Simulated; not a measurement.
# A computed series for Au: point defects

Consider an 8-atom supercell of Au in the fcc (Cu type) structure (space group Fm-3m, No. 225; a = 4.1573 Å) at its relaxed geometry.

One neutral defect a cell, atoms relaxed at fixed cell.

Calculations: PBE (PAW, spin-orbit coupling left out), earlier PAW set.

```tsv
variant	largest displacement of a host atom from its site in the perfect cell	pressure
perfect supercell	–	0.0 GPa
Li interstitial (started 1.77 Å from the nearest host atom)	(withheld)	(withheld)
Au vacancy, symmetric start	0.00 Å	-5.3 GPa
H interstitial (started 2.08 Å from the nearest host atom)	(withheld)	(withheld)
W on a Au site, symmetric start	0.00 Å	-2.3 GPa
Rh on a Au site, symmetric start	0.00 Å	-4.0 GPa
```

### Question
Some entries are withheld; estimate them.

### Answer

- Li interstitial (started 1.77 Å from the nearest host atom), largest displacement of a host atom from its site in the perfect cell: 0.11 Å
- Li interstitial (started 1.77 Å from the nearest host atom), pressure: 15.2 GPa
- H interstitial (started 2.08 Å from the nearest host atom), largest displacement of a host atom from its site in the perfect cell: 0.07 Å
- H interstitial (started 2.08 Å from the nearest host atom), pressure: 5.0 GPa

The cell is small, so the values are those of an ordered compound at a high defect concentration; dilute-limit values will differ. Defects with a symmetric start kept the site's symmetry and may sit on a saddle; the others started slightly shaken. The final runs are not spin-polarised.
